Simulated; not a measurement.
Band offset of GaP/BeSe (110) on GaP by the potential line-up, from a (110) superlattice of 7 layers of GaP and 7 of BeSe (both in the zinc blende type), in-plane lattice that of GaP; the cell holds Ga7P7Be7Se7. Offsets are the edge of BeSe less that of GaP.

Methods: PBE (plane waves to 420 eV, PAW); HSE06 (plane waves to 420 eV, PAW). Geometries and values that name no level are of the first. No spin–orbit coupling; PBE gaps are too small against experiment. Its k-point mesh 6×5×1, Fermi–Dirac width 0.01 eV. HSE06 ran on meshes of its own (5×4×5, 5×4×6); its edges and gaps are taken over the mesh and over extra points off it, mostly where PBE has its edges.

```tsv
quantity (eV)	GaP	BeSe
valence edge over the bulk's mean potential (HSE06)	2.932	0.816
conduction edge over the same (HSE06)	5.257	4.105
```

In the superlattice the mean electrostatic potential energy in BeSe lies +1.483 eV against that in GaP (PBE).

Task: Work out the offsets and the type of alignment.

Result: Valence: 0.816 − (2.932) + (+1.483) = -0.63 eV. Conduction: 4.105 − (5.257) + (+1.483) = +0.33 eV. The junction is type I (straddling).
